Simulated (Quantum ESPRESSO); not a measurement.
## Worked example: self-consistent single point of Be (P1, 4 atoms in the cell) in Quantum ESPRESSO

Method: PBE, PSlibrary ultrasoft (PBE) pseudopotentials (plane waves; Quantum ESPRESSO).

This input was run:

```fortran
&CONTROL
  calculation = 'scf',
  prefix = 'pwscf',
  outdir = './out',
  pseudo_dir = './',
  tprnfor = .true.,
  tstress = .true.,
/
&SYSTEM
  ibrav = 0,
  nat = 4,
  ntyp = 1,
  ecutwfc = 40,
  ecutrho = 240,
  occupations = 'smearing',
  smearing = 'fd',
  degauss = 0.0073499,
/
&ELECTRONS
  conv_thr = 1.0d-10,
  mixing_beta = 0.4,
/
ATOMIC_SPECIES
Be     9.0122  Be.pbe-n-rrkjus_psl.1.0.0.UPF
ATOMIC_POSITIONS {angstrom}
Be   -0.04116216    0.08962099    0.01070735
Be    0.03179267   -0.10119419    3.59210470
Be    0.05307102    1.33126532    1.85306571
Be    1.09130647    0.64619787    5.49980274
K_POINTS {automatic}
20 20 6  1 1 1
CELL_PARAMETERS {angstrom}
   2.27001500     0.00000000     0.00000000
  -1.13500700     1.96589000     0.00000000
   0.00000000     0.00000000     7.30378700
```

Log, with long lists cut:

```
     G-vector sticks info
     --------------------
     sticks:   dense  smooth     PW     G-vecs:    dense   smooth      PW
     Sum         301     199     73                13797     7501    1701

     bravais-lattice index     =            0
     lattice parameter (alat)  =       4.2897  a.u.
     unit-cell volume          =     219.9544 (a.u.)^3
     number of atoms/cell      =            4
     number of atomic types    =            1
     number of electrons       =         8.00
     number of Kohn-Sham states=            8
     kinetic-energy cutoff     =      40.0000  Ry
     charge density cutoff     =     240.0000  Ry
     scf convergence threshold =      1.0E-10
     mixing beta               =       0.4000
     number of iterations used =            8  plain     mixing
     Exchange-correlation= PBE
                           (   1   4   3   4   0   0   0)

     crystal axes: (cart. coord. in units of alat)
               a(1) = (   1.000000   0.000000   0.000000 )
               a(2) = (  -0.500000   0.866025   0.000000 )
               a(3) = (   0.000000   0.000000   3.217506 )

     reciprocal axes: (cart. coord. in units 2 pi/alat)
               b(1) = (  1.000000  0.577350 -0.000000 )
               b(2) = (  0.000000  1.154701  0.000000 )
               b(3) = (  0.000000 -0.000000  0.310800 )

     ./Be.pbe-n-rrkjus_psl.1.0.0.UPF
     Pseudo is Ultrasoft + core correction, Zval =  2.0
     Using radial grid of 1041 points,  4 beta functions with:
     Q(r) pseudized with 0 coefficients

     atomic species   valence    mass     pseudopotential
     Be                2.00     9.01220     Be( 1.00)

     No symmetry found

   Cartesian axes

     site n.     atom                  positions (alat units)
         1        Be     tau(   1) = (  -0.0181330   0.0394804   0.0047169  )
         2        Be     tau(   2) = (   0.0140055  -0.0445786   1.5824145  )
         3        Be     tau(   3) = (   0.0233791   0.5864566   0.8163231  )
         4        Be     tau(   4) = (   0.4807486   0.2846668   2.4228046  )

     number of k points=  3600  Fermi-Dirac smearing, width (Ry)=  0.0073

     Number of k-points >= 100: set verbosity='high' to print them.

     Dense  grid:    13797 G-vectors     FFT dimensions: (  24,  24,  72)

     Smooth grid:     7501 G-vectors     FFT dimensions: (  18,  18,  60)

     Initial potential from superposition of free atoms

     starting charge       7.9994, renormalised to       8.0000

     Self-consistent Calculation

     iteration #  1     ecut=    40.00 Ry     beta= 0.40
     Davidson diagonalization with overlap
     ethr =  1.00E-02,  avg # of iterations =  3.5

     Threshold (ethr) on eigenvalues was too large:
     Diagonalizing with lowered threshold

     Davidson diagonalization with overlap
     ethr =  8.27E-05,  avg # of iterations =  6.8

     total energy              =     -10.72240386 Ry
     estimated scf accuracy    <       0.00829774 Ry

     iteration #  2     ecut=    40.00 Ry     beta= 0.40
     Davidson diagonalization with overlap
     c_bands:  1 eigenvalues not converged
     c_bands:  1 eigenvalues not converged
     c_bands:  1 eigenvalues not converged
     c_bands:  1 eigenvalues not converged
     c_bands:  1 eigenvalues not converged
     c_bands:  1 eigenvalues not converged
     ethr =  1.04E-04,  avg # of iterations =  2.4

     total energy              =     -10.72319772 Ry
     estimated scf accuracy    <       0.00585468 Ry

     iteration #  3     ecut=    40.00 Ry     beta= 0.40
     Davidson diagonalization with overlap
     ethr =  7.32E-05,  avg # of iterations =  1.1

     total energy              =     -10.72425585 Ry
     estimated scf accuracy    <       0.00077037 Ry

   [... 13 blocks of this kind left out ...]

     iteration # 17     ecut=    40.00 Ry     beta= 0.40
     Davidson diagonalization with overlap
     ethr =  4.74E-12,  avg # of iterations =  1.2

     total energy              =     -10.72442957 Ry
     estimated scf accuracy    <          1.4E-10 Ry

     iteration # 18     ecut=    40.00 Ry     beta= 0.40
     Davidson diagonalization with overlap
     ethr =  1.81E-12,  avg # of iterations =  2.6

     End of self-consistent calculation

     Number of k-points >= 100: set verbosity='high' to print the bands.

     the Fermi energy is     8.0029 ev

!    total energy              =     -10.72442957 Ry
     estimated scf accuracy    <          3.5E-12 Ry
     smearing contrib. (-TS)   =      -0.00058651 Ry
     internal energy E=F+TS    =     -10.72384306 Ry

     The total energy is F=E-TS. E is the sum of the following terms:
     one-electron contribution =       7.93228727 Ry
     hartree contribution      =       0.01672189 Ry
     xc contribution           =      -6.53768648 Ry
     ewald contribution        =     -12.13516574 Ry

     convergence has been achieved in  18 iterations

     Forces acting on atoms (cartesian axes, Ry/au):

     atom    1 type  1   force =     0.00559840   -0.01206344    0.00247949
     atom    2 type  1   force =    -0.00194895    0.01564042    0.02277869
     atom    3 type  1   force =    -0.00701335   -0.00471409   -0.01529998
     atom    4 type  1   force =     0.00336390    0.00113712   -0.00995819

     Total force =     0.036981     Total SCF correction =     0.000002

          total   stress  (Ry/bohr**3)                   (kbar)     P=      -33.18
  -0.00013759   0.00007250  -0.00000219          -20.24       10.67       -0.32
   0.00007250  -0.00023194   0.00002941           10.67      -34.12        4.33
  -0.00000219   0.00002941  -0.00030721           -0.32        4.33      -45.19

   JOB DONE.
```

The run converged in 18 iterations.

The starting cell was generated: these elements placed on a structure prototype, without a prior relaxation; it need not be a known phase or ordering of this composition. Its atoms were displaced at random from the sites of space group no. 194. With a pressure of about -3 GPa the cell is away from its equilibrium volume at this level.

Cost on one core of a shared machine: roughly 10 min.
